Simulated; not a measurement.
# F on the 1x1 (100) surface of rock-salt TiC (cut with top plane C + Ti), one in a 2x2 cell, started at the site 'top Ti'

Host crystal: rock-salt TiC, a metal or without a clear band gap (PBE).

The numbers are results of r2SCAN, at the PBE geometry (plane waves to 500 eV, PAW), not measurements.

Model: 33-atom slab, 6.6 Å thick at the start under the adsorbate (thin: gaps and levels are the slab's own), 5x5x1 mesh, Fermi-Dirac 0.1 eV, dipole correction, single point; on the structure that PBE left under its start's symmetry; no spin, no spin-orbit, no U, no dispersion correction. At the end it is bonded to Ti. In PBE it is, or lies within 0.03 eV of, the lowest of the starts that converged; the order may differ at this level.

| Property | Value |
|---|---|
| adsorption energy against ½ F2(g) at the same level | -3.08 eV |
| work function of the top face | 6.28 eV |
| change of the work function | 1.77 eV |
| change of the step from the bottom to the top vacuum level, against the clean slab | 1.69 eV |
| height of the binding atom over the mean of the host atoms within 0.3 Å of the top one | 1.987 Å |
| nearest host atoms of the binding atom | Ti at 1.81 Å, C at 2.99 Å, C at 2.99 Å |
| cost | very roughly 100 core-seconds |

A negative adsorption energy means that the adsorbate is more stable on the surface than in its reference.
